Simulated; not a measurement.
Abridged output:

```
Relaxation: its limit of steps is 50 (relax.max_steps)
Pseudopotential: Ta, paw, valence charge 13
Crystal: 1 atoms, lattice volume = 18.579 Å³
Basis set: ecut = 420 eV, 369 PW (Γ), exchange–correlation on 48×48×40 points (8 copies of the dense FFT grid, shifted against one another)
Bands: 11, of which v1, the nominal top of the filled ones, is band 7 counted from 1 (6 counted from 0)
Symmetry: 16 space group operations
k-points: 1639 of 21952
Functional: x = pbe(κ = 0.804, μ = 0.2195149727645171), c = pbe(β = 0.06672455060314922)
SCF iter   1: F=—  HF=-9932.269354 eV  |F-HF|=—  |Δ(HF+E_count)|=         —  Δρ=2.01e-3  dr2=1.94e-4  ethr=1.77e-3  ⟨swp⟩=5.1  Hψ=99964  notcnv=0
SCF iter   2: F=—  HF=-9932.269271 eV  |F-HF|=—  |Δ(HF+E_count)|=   8.35e-5  Δρ=9.98e-4  dr2=5.38e-5  ethr=1.49e-6  ⟨swp⟩=2.1  Hψ=39796  notcnv=0
SCF 1 converged in 6 iterations: F = -9932.269345 eV  dr2 = 2.63e-11
relax step   1: F+E_penalty+E_count = -9932.26934482 eV  Δ(F+E_penalty+E_count) = +0.000e0 eV  max|allowed force component| = 0.000e0 eV/Å  Δτ_max = 0.0000 Å  P = -2.792 GPa  Ω = 18.579 Å³  fix = [a, b, gamma]  reactions: a -3.276, b -3.276 GPa  (6 SCF iters, dr2 threshold 1.00e-7 eV, accepted)
[... steps on the carried basis left out ...]
relax step   4: F+E_penalty+E_count = -9932.27013890 eV  Δ(F+E_penalty+E_count) = -1.937e-6 eV  max|allowed force component| = 0.000e0 eV/Å  Δτ_max = 0.0000 Å  P = -1.453 GPa  Ω = 18.448 Å³  energy of the carried Pulay correction = +4.407e-5 eV  fix = [a, b, gamma]  reactions: a -2.180, b -2.180 GPa  (2 SCF iters, dr2 threshold 7.23e-9 eV, accepted)
Crystal: 1 atoms, lattice volume = 18.448 Å³
SCF iter   1: F=—  HF=-9932.270096 eV  |F-HF|=—  |Δ(HF+E_count)|=         —  Δρ=1.58e-5  dr2=9.01e-9  ethr=5.37e-8  ⟨swp⟩=3.2  Hψ=150477  notcnv=0
SCF iter   2: F=—  HF=-9932.270097 eV  |F-HF|=—  |Δ(HF+E_count)|=   9.06e-7  Δρ=7.79e-6  dr2=2.04e-9  ethr=6.93e-11  ⟨swp⟩=1.9  Hψ=22714  notcnv=0
SCF 5 converged in 5 iterations: F = -9932.270097 eV  dr2 = 1.22e-14
SCF converged after 5 iterations
Free energy (F): -9932.270097 eV
Internal energy: -9932.225367 eV  (E = F + TS)
E sigma→0 (E₀):  -9932.247732 eV
Entropy (-TS):   -0.044730 eV (-44.730 meV/atom)
Fermi energy:    18.153929 eV
--- Forces (eV/Å), atoms counted from 1 ---
  atom   1  Ta     0.00000000     0.00000000     0.00000000
--- Stress (GPa, compression-positive) ---
       -2.181207       0.000000       0.000000
        0.000000      -2.181207       0.000000
        0.000000       0.000000      -0.004767
  P = ⅓ Tr σ = -1.4557 GPa (-14.557 kbar)
--- Relaxed structure (4 steps of the walk, 3 accepted, 1 SCFs on fresh bases) ---
  cell:  # Å, volume = 18.4483 Å³
    - [3.3536594872, -2.1016113753959516e-112, -1.6765735783771883e-34]
    - [-2.1016113753959516e-112, 3.3536594872, -1.82898935822966e-34]
    - [1.6768297436, -1.6768297436, 1.6402859363833562]
  atoms:
    - { symbol: Ta, position: [0.0, 0.0, 0.0] }
```

Q: What was computed, and what are the main results?

A: Ta, 1 atom in the cell, with PBE (PAW, spin-orbit coupling left out). The last SCF converged to F = -9932.270097 eV, or -9932.2701 eV per atom, at a pressure of -1.46 GPa. The total energy compares only with runs of the same code, potentials and settings.

The cells carry an imposed strain or load. No phonon test of stability was made. The final runs are not spin-polarised. The cell was made from Ta in the bcc (W type) structure (space group Im-3m, No. 229) by this change: biaxial strain +1.00 %, plane normal [001], relaxed out of plane.

Keys are those of the program.
